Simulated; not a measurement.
Starting structure for the (100) surface of cubic CsPbBr3 (a phase of room or higher temperature, not the 0 K ground state) in its 1x1 cell (cut with top plane Br + Cs, bottom plane 2 Br + Pb), relaxed from an ideal cut (the real face may reconstruct), with unlike faces, outermost plane spacing 3.00 Å in the ideal cut, from a spin-polarised start.

```xyz
15
Lattice="6.0000 0.0000 0.0000 0.0000 6.0000 0.0000 0.0000 0.0000 31.0000" Properties=species:S:1:pos:R:3 pbc="T T T"
Br     0.0000     3.0000     8.0000
Br     3.0000     0.0000     8.0000
Pb     3.0000     3.0000     8.0000
Br     3.0000     3.0000    11.0000
Cs     0.0000     0.0000    11.0000
Br     0.0000     3.0000    14.0000
Br     3.0000     0.0000    14.0000
Pb     3.0000     3.0000    14.0000
Br     3.0000     3.0000    17.0000
Cs     0.0000     0.0000    17.0000
Br     0.0000     3.0000    20.0000
Br     3.0000     0.0000    20.0000
Pb     3.0000     3.0000    20.0000
Br     3.0000     3.0000    23.0000
Cs     0.0000     0.0000    23.0000
```

Computed with PBE (plane waves to 420 eV, PAW).

Set-up: 15 atoms, Br9Cs3Pb3, 15.0 Å thick at the start; mesh 4x4x1; 0.025 eV smearing; dipole correction on; all atoms relaxed; held to the start's symmetry, so lower structures may exist; spin-polarised from one start with parallel moments (other orders not tried), no spin-orbit, no U.

Which atoms move most when this structure relaxes, how far, and what energy is gained?

the energy falls by 0.29 eV. The run ends with a moment of 0.0 μB a cell. Moves over a fifth of the largest (Å, atoms counted from 1):

| atom | Δx | Δy | Δz |
|---|---|---|---|
| Cs15 | 0.00 | 0.00 | -0.63 |
| Cs5 | 0.00 | 0.00 | -0.35 |
| Cs10 | 0.00 | 0.00 | -0.33 |
| Br1 | 0.00 | 0.00 | 0.28 |
| Br2 | 0.00 | 0.00 | 0.28 |
| Pb13 | 0.00 | 0.00 | 0.18 |

Path of the relaxation:

```json
[
 {"step": "1", "E − E_final (eV)": "0.291", "largest force component (eV/Å)": "0.425"},
 {"step": "2", "E − E_final (eV)": "0.175", "largest force component (eV/Å)": "0.300"},
 {"step": "4", "E − E_final (eV)": "0.017", "largest force component (eV/Å)": "0.121"},
 {"step": "5", "E − E_final (eV)": "0.003", "largest force component (eV/Å)": "0.057"},
 {"step": "6", "E − E_final (eV)": "0.001", "largest force component (eV/Å)": "0.035"},
 {"step": "7", "E − E_final (eV)": "0.000", "largest force component (eV/Å)": "0.034"},
 {"step": "9", "E − E_final (eV)": "0.000", "largest force component (eV/Å)": "0.029"},
 {"step": "10", "E − E_final (eV)": "0.000", "largest force component (eV/Å)": "0.004"}
]
```
